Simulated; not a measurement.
**A computed series for Be: response to strain**

Take Be in the hcp (Mg type) structure (space group P6_3/mmc, No. 194; a = 2.2627 Å, c = 3.5664 Å; relaxed with 0.1 eV smearing) as the base. Axes: x lies along a and z along c of the hexagonal cell.

Strains are applied to the cell and any free atomic positions relax.

Computed with PBE (plane waves to 420 eV, PAW, no spin-orbit coupling).

Notes on the quantities. energy relative to the base: free energy F.

```tsv
uniaxial strain ε_xx (%)	energy relative to the base (meV/atom)
-3	7.7
-2.5	5.3
-2	3.3
-1.5	1.9
-1	0.8
-0.5	?
0	0.0
```

Task: Fit ΔE = Aε² + Bε³ (ε in %) to the rows shown and predict the withheld row.

Result: Least squares on the printed values gives A = 0.795 and B = -0.020 meV/atom (largest residual 0.0 meV/atom); this predicts 0.2 meV/atom, and the run gives 0.2 meV/atom, in agreement.

Whether these cells are dynamically stable was not tested.

The program is a first-principles code.
